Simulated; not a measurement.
## Hypothetical R-3m BeBr2: stacking variants

Consider BeBr2 in the CdCl2 type structure (space group R-3m, No. 166; a = 3.4220 Å, c = 17.7202 Å (hexagonal axes); a hypothetical phase, not in the database extracts checked; layered, stacked along the Cartesian z axis).

Each stacking is fully relaxed; a/√3 is a third of the long diagonal of a hexagonal layer's cell, and shifts in brackets are in units of the in-plane vectors.

Level of theory: plane-wave PAW DFT at the PBEsol-D3(BJ) level (unnamed code 420 eV), spin-orbit coupling left out.

Notes on the quantities. energy relative to the base: σ→0; gap character: in this cell's own zone, which can be folded.

```json
[
 {"case": "base", "band gap": "3.80 eV", "energy relative to the base": "0 meV/atom", "volume per atom": "19.97 Å³", "gap character": "indirect, k = (0.182, 0.273, 0.273) in the run's primitive reciprocal basis → F"},
 {"case": "one layer a cell, next layer shifted by a/√3 one way, start R-3m", "band gap": "4.03 eV", "energy relative to the base": "+18 meV/atom", "volume per atom": "21.57 Å³", "gap character": "indirect, k = (0.273, 0.364, 0.364) in the run's primitive reciprocal basis → L"},
 {"case": "two layers a cell, second turned by 180° and not shifted, start P6_3/mmc", "band gap": "3.94 eV", "energy relative to the base": "+18 meV/atom", "volume per atom": "21.58 Å³", "gap character": "indirect, Γ–M (21 % along) → M"},
 {"case": "two layers a cell, second shifted by a/√3 one way, start P-3m1", "band gap": "3.88 eV", "energy relative to the base": "+9 meV/atom", "volume per atom": "20.77 Å³", "gap character": "indirect, Γ–M (21 % along) → L"},
 {"case": "two layers a cell, second turned by 180° and shifted by a/√3 one way, start P6_3mc", "band gap": "3.95 eV", "energy relative to the base": "-1 meV/atom", "volume per atom": "19.92 Å³", "gap character": "indirect, Γ–M (29 % along) → M"},
 {"case": "one layer a cell, next layer not shifted, start P-3m1", "band gap": "4.16 eV", "energy relative to the base": "-1 meV/atom", "volume per atom": "19.90 Å³", "gap character": "indirect, Γ–M (29 % along) → L–M (33 % along)"}
]
```

Stability against distortions was not tested. k-point labels follow each cell's own Brillouin zone.
